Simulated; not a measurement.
# germanium (1 1 1) on zinc-blende GaAs (1 1 1) (film strained to the substrate, started from cuts of the bulks and a machine-learned relaxation; metallic at this level, with no gap by band count; slabs As4Ga4 and Ge8, which can lie off the formulas)

A periodic stack without vacuum, germanium (1 1 1) on zinc-blende GaAs (1 1 1) (film strained to the substrate, started from cuts of the bulks and a machine-learned relaxation; metallic at this level, with no gap by band count; slabs As4Ga4 and Ge8, which can lie off the formulas): substrate slab As4Ga4, film Ge8, surface cells [[-1, 1], [-1, 0]] and [[1, -1], [1, 0]], film strained by -0.2 and -0.2 %, outermost planes As/Ga and Ge/Ge as cut, which need not be the usual terminations and can put a slab off its formula.

The start was prepared with a machine-learned potential, and the result is one local minimum, with the in-plane cell held and forces under 0.04 eV/Å; the film can end far from its bulk form.

Computed with PBE (plane waves to 420 eV, PAW). Spin–orbit coupling is left out; the runs are not spin-polarised; PBE gaps are too small against experiment. Its k-point mesh 7×7×1, Fermi–Dirac width 0.05 eV.

```
Property                                                                                                           Value
--------------------------------------------------------------------------------  --------------------------------------
interface area                                                                                                   14.3 Å²
period                                                                                                           27.11 Å
heights between the nearest atoms of the two slabs at the two interfaces                                 1.52 and 1.63 Å
Ga–Ge contacts across the interfaces within 1.22 times the sum of covalent radii                          3, mean 2.79 Å
As–Ge contacts across the interfaces within 1.22 times the sum of covalent radii                          2, mean 2.62 Å
two interfaces                                                                    unlike, so that offsets are their mean
```

```yaml
crystal:
  lattice:
    - [4.06259, -0.00010, 0.04116]
    - [2.03116, 3.51836, 0.04519]
    - [-0.06425, -0.39825, 27.11272]
  atoms:
    - { symbol: As, position: [0.84982, 0.50284, 0.03954] }
    - { symbol: As, position: [0.92867, 0.96746, 0.15710] }
    - { symbol: As, position: [0.26175, 0.30334, 0.27935] }
    - { symbol: As, position: [0.58567, 0.64433, 0.40235] }
    - { symbol: Ga, position: [0.59572, 0.63340, 0.12596] }
    - { symbol: Ga, position: [0.93087, 0.96823, 0.24893] }
    - { symbol: Ga, position: [0.25468, 0.30939, 0.37128] }
    - { symbol: Ga, position: [0.57393, 0.63502, 0.49686] }
    - { symbol: Ge, position: [0.89724, 0.97205, 0.59315] }
    - { symbol: Ge, position: [0.23394, 0.30263, 0.55284] }
    - { symbol: Ge, position: [0.55427, 0.63895, 0.71703] }
    - { symbol: Ge, position: [0.89040, 0.97033, 0.68584] }
    - { symbol: Ge, position: [0.22617, 0.30546, 0.84084] }
    - { symbol: Ge, position: [0.56226, 0.63688, 0.80933] }
    - { symbol: Ge, position: [0.76752, 0.04202, 0.97937] }
    - { symbol: Ge, position: [0.14854, 0.35025, 0.93318] }
```
